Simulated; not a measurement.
A periodic model of molten Ta16O43W: The frame is taken from the liquid, at a set temperature of 2600 K (mean kinetic temperature of the stretch 2619 K), run with the CHGNet potential and a short-range wall. O atoms were pushed apart under 1.9 Å during the dynamics, to hinder bonds among them. The volume is set by the preparation, not predicted. It is a model cell: composition and starting density were chosen by hand, and all elements were melted together. The stretch lasted under a few ps.

```
Ta16WO43
1.0
    9.46842     0.00000     0.00000
    0.00000     9.46842     0.00000
    0.00000     0.00000     9.46842
Ta O W
16 43 1
Direct
  0.13085   0.71072   0.04407
  0.52084   0.00272   0.93543
  0.70891   0.84191   0.12529
  0.33018   0.88927   0.28549
  0.49882   0.53304   0.17954
  0.21588   0.01713   0.82792
  0.63600   0.31470   0.45327
  0.85006   0.53587   0.87950
  0.03695   0.79587   0.56580
  0.29103   0.26389   0.24309
  0.49902   0.66109   0.88234
  0.75498   0.67340   0.58304
  0.37115   0.55596   0.50935
  0.01023   0.42231   0.23670
  0.51649   0.00119   0.58794
  0.92803   0.20767   0.66778
  0.10873   0.22183   0.16779
  0.10779   0.87363   0.73403
  0.99585   0.96750   0.50371
  0.91809   0.65085   0.68941
  0.37637   0.65543   0.30068
  0.60497   0.13577   0.42659
  0.84147   0.22086   0.31034
  0.63489   0.68203   0.23356
  0.11750   0.16933   0.85222
  0.31971   0.01436   0.65067
  0.87363   0.38311   0.79745
  0.09341   0.60930   0.22388
  0.03717   0.18072   0.50124
  0.63798   0.41878   0.27368
  0.36225   0.58109   0.71666
  0.40919   0.36359   0.08385
  0.36806   0.11956   0.96612
  0.80610   0.96527   0.25118
  0.42974   0.83495   0.81710
  0.45441   0.90017   0.13205
  0.88787   0.70645   0.44416
  0.48407   0.20741   0.62532
  0.88921   0.70298   0.03056
  0.70020   0.03234   0.03600
  0.61984   0.03368   0.77100
  0.83093   0.06491   0.66990
  0.62141   0.53008   0.00539
  0.06826   0.60324   0.91269
  0.15685   0.89469   0.98521
  0.63329   0.79609   0.94864
  0.87202   0.46436   0.35258
  0.42853   0.37496   0.38623
  0.47692   0.85114   0.43065
  0.17846   0.39582   0.35588
  0.32430   0.62345   0.03942
  0.68334   0.85778   0.57783
  0.89364   0.41007   0.07122
  0.12881   0.92181   0.24200
  0.65454   0.59640   0.75643
  0.34522   0.08864   0.31021
  0.56422   0.55021   0.53419
  0.79759   0.29059   0.54554
  0.19808   0.68520   0.50101
  0.95621   0.07331   0.31432
```

Computed with PBE, scalar-relativistic without spin-orbit coupling (plane waves to 420 eV, PAW). Sampling: the zone centre alone; Fermi-Dirac width 0.1 eV; no spin polarisation.

### Question
What static pressure (without the ions' kinetic part) does the frame have on this sampling and cutoff?

### Answer
2.75 GPa

### Question
Which atoms bear the largest forces, and how large is the r.m.s. force component?

### Answer
Ta8 (10.54 eV/Å along [-0.04, 0.62, 0.78]), O27 (7.73 eV/Å along [0.15, -0.86, -0.50]), Ta16 (6.61 eV/Å along [0.77, 0.63, 0.09]), Ta12 (6.56 eV/Å along [-0.83, 0.16, -0.54]), O44 (5.95 eV/Å along [-0.20, -0.61, -0.76]), Ta11 (5.66 eV/Å along [-0.53, -0.73, -0.43]), Ta9 (5.02 eV/Å along [0.57, -0.81, 0.14]), O22 (4.98 eV/Å along [-0.05, -0.96, -0.29]). The r.m.s. component is 2.11 eV/Å.
